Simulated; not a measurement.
Cell and atoms of amorphous Hf₁₈O₃₆Cu₂:

```xyz
56
Lattice="8.9215 0.0000 0.0000 0.0000 8.9215 0.0000 0.0000 0.0000 8.9215" Properties=species:S:1:pos:R:3 pbc="T T T"
Hf     7.6715     1.9127     8.0155
Hf     6.0492     5.2981     5.3031
Hf     2.4990     0.2220     3.5523
Hf     1.7104     6.7857     1.0763
Hf     7.4716     5.5775     8.6490
Hf     1.6466     3.2766     1.3848
Hf     0.0385     7.6580     5.8110
Hf     4.7564     2.5402     6.8211
Hf     8.0423     8.7477     2.0381
Hf     0.1241     2.5761     4.8043
Hf     1.8457     1.0409     7.4213
Hf     4.8785     1.3821     1.5298
Hf     1.5974     4.5997     7.0160
Hf     6.1305     8.7908     4.7596
Hf     5.0077     6.8076     1.7701
Hf     4.1293     7.4755     7.6752
Hf     7.1616     3.5861     2.3553
Hf     2.7422     5.7552     4.2176
O      8.5383     6.8986     0.9849
O      5.1955     7.3985     5.9230
O      4.4386     8.5527     0.7084
O      1.8165     5.1326     2.4910
O      6.4313     1.4283     6.2296
O      3.8467     0.6155     6.9992
O      1.4548     4.2340     4.9517
O      8.8533     6.0349     7.0324
O      2.0929     8.0022     8.2255
O      1.2022     4.8575     0.0762
O      4.5800     3.6643     5.1440
O      6.2107     4.4240     7.1092
O      1.7554     1.3339     5.1357
O      8.1868     0.4319     4.2924
O      1.7045     7.4756     4.7362
O      7.4061     4.0197     4.3568
O      3.6271     5.9944     0.3594
O      3.0452     5.8831     6.4392
O      6.6311     1.6703     2.5092
O      1.1111     8.5726     2.1545
O      2.8284     2.9931     7.4798
O      8.8569     0.3302     6.9808
O      5.4769     2.2989     8.7196
O      7.7863     3.5782     0.3755
O      6.4313     5.3118     1.6102
O      4.7548     5.7964     3.7400
O      5.9555     6.8490     8.5105
O      6.3496     7.9549     2.7725
O      7.3688     0.4711     0.3484
O      3.1415     7.2897     2.6657
O      7.3666     6.9285     4.9359
O      0.8941     1.8666     0.0798
O      0.2076     2.8282     2.7261
O      2.8440     1.7194     2.0976
O      4.4786     0.5569     3.7960
O      0.0857     3.0139     6.7625
Cu     4.4676     3.4913     3.2351
Cu     4.3859     4.1749     0.9776
```

These are PBE, scalar-relativistic without spin-orbit coupling (plane waves to 420 eV, PAW) values and carry that method's errors.

It comes from a melt-quench run on a machine-learned potential (CHGNet), relaxed afterwards by DFT. O atoms were pushed apart under 1.9 Å during the dynamics, to hinder bonds among them. The hot cell started wider than the set density and was brought back towards it in steps. It is the lowest in DFT energy of 2 quenches. It is a model cell: composition and starting density were chosen by hand, and all elements were melted together. No dispersion term was used. Its density started from a set value of 9.02 and ended at 9.16 g/cm³. Cooling (nominally 300 K/ps over its main leg) ran many orders faster than in experiment, which tends to leave more defects and strain. Values belong to this one cell and scatter from quench to quench. The volume was free in the relaxation, at fixed shape. Stress components on the final sampling reach 3.1 GPa. On a 2×2×2 Γ-centred mesh force components of up to 0.15 eV/Å stay, since the relaxation ran on the zone centre alone.

Cut-offs for bonds: Hf-Hf 3.34 Å, Hf-O 2.56 Å, Hf-Cu 3.12 Å, O-O 1.58 Å, O-Cu 2.38 Å, Cu-Cu 2.90 Å. Two cations that share two anions don't count as bonded, nor two that share one unless they lie closer than Hf-Hf 3.25 Å, Hf-Cu 3.04 Å, Cu-Cu 2.82 Å.

Task: Give the coordination numbers, mean bond lengths and angles. Count close contacts to cations in the angles too.

Result: 
```json
{
 "Mean coordination of Hf by anions": "6.00 (4 with 5, 10 with 6, 4 with 7); 6 close contacts or bonds to cations besides",
 "Mean coordination of O": "3.08 (1 with 2, 31 with 3, 4 with 4)",
 "Mean coordination of Cu by anions": "1.50 (1 with 1, 1 with 2); 8 close contacts or bonds to cations besides",
 "Mean Hf-O bond": "2.136 Å (spread 0.111 Å, 108 counted)",
 "Mean Hf-Cu close contact": "2.868 Å (spread 0.084 Å, 6 counted)",
 "Mean O-Cu bond": "2.121 Å (spread 0.191 Å, 3 counted)",
 "Mean Cu-Cu close contact": "2.360 Å (spread 0.000 Å, 1 counted)",
 "Bond angle at Hf": "mean 102.3°, spread 29.4°",
 "Bond angle at O": "mean 116.2°, spread 16.2°",
 "Bond angle at Cu": "mean 99.5°, spread 34.8°"
}
```

Task: Which atoms depart from the most common coordination of their element, with close contacts to cations counted too?

Result: Hf1 has 7 (O47 1.93 Å, O42 2.10 Å, O54 2.14 Å, O23 2.23 Å, O40 2.23 Å, O41 2.34 Å, O50 2.36 Å); Hf4 has 7 (O19 2.10 Å, O38 2.17 Å, O22 2.18 Å, O27 2.18 Å, O35 2.19 Å, O48 2.20 Å, O28 2.23 Å); Hf7 has 5 (O49 1.96 Å, O40 1.98 Å, O33 1.99 Å, O26 2.03 Å, O32 2.40 Å); Hf12 has 7 (O21 1.98 Å, O37 2.03 Å, O41 2.05 Å, O52 2.14 Å, O53 2.44 Å, Cu55 2.74 Å, Cu56 2.89 Å); Hf15 has 8 (O46 2.03 Å, O43 2.07 Å, O21 2.12 Å, O48 2.13 Å, O35 2.13 Å, O44 2.23 Å, O45 2.38 Å, Cu56 2.82 Å); Hf16 has 7 (O20 2.05 Å, O45 2.10 Å, O27 2.17 Å, O24 2.19 Å, O35 2.24 Å, O21 2.25 Å, O36 2.29 Å); Hf18 has 7 (O22 2.06 Å, O44 2.07 Å, O33 2.07 Å, O25 2.12 Å, O48 2.22 Å, O36 2.25 Å, Cu55 3.01 Å); O32 has 4 (Hf14 2.18 Å, Hf9 2.34 Å, Hf10 2.37 Å, Hf7 2.40 Å); O35 has 4 (Cu56 2.07 Å, Hf15 2.13 Å, Hf4 2.19 Å, Hf16 2.24 Å); O44 has 4 (Hf18 2.07 Å, Hf2 2.09 Å, Hf15 2.23 Å, Cu55 2.38 Å); O47 has 2 (Hf9 1.93 Å, Hf1 1.93 Å); O48 has 4 (Hf15 2.13 Å, Hf3 2.15 Å, Hf4 2.20 Å, Hf18 2.22 Å); the two Cu atoms differ, so Cu has no most common coordination: Cu55 has 6 and Cu56 has 5 (O35 2.07 Å, Cu55 2.36 Å, Hf15 2.82 Å, Hf12 2.89 Å, Hf6 2.91 Å; O41 at 2.47 Å just beyond; O43 at 2.42 Å just beyond).
